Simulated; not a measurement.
Effective masses and thermopower of InP under load (space group R3m)

Given:

```yaml
crystal:
  lattice:
    - [-0.09936, 2.93407, 2.93407]
    - [2.93407, -0.09936, 2.93407]
    - [2.93407, 2.93407, -0.09936]
  atoms:
    - { symbol: In, position: [0.99727, 0.99727, 0.99727] }
    - { symbol: P, position: [0.25273, 0.25273, 0.25273] }
```

These are PBE with spin-orbit coupling, rigid bands (plane waves, PAW) values and carry that method's errors. Condition of this run: biaxial stress in (111) of -4 GPa (compression positive) (the target of the relaxation). How the cell was made: cell and atoms relaxed with PBEsol, then loaded as said.

The band gap comes out as 0.25 eV and the hole conductivity mass (300 K, dilute) comes out as 0.29 mₑ. The effective density of states N_v (300 K) comes out as 1.1e19 cm⁻³ and the density-of-states mass, holes is 0.56 mₑ. The Seebeck coefficient, p-type 1e19 cm⁻³, 300 K is 230 μV/K.

Rigid bands; masses and Seebeck coefficients take one relaxation time τ for all states and one kind of carrier; polarons and phonon drag are left out. Geometry: cell and atoms relaxed with PBEsol.
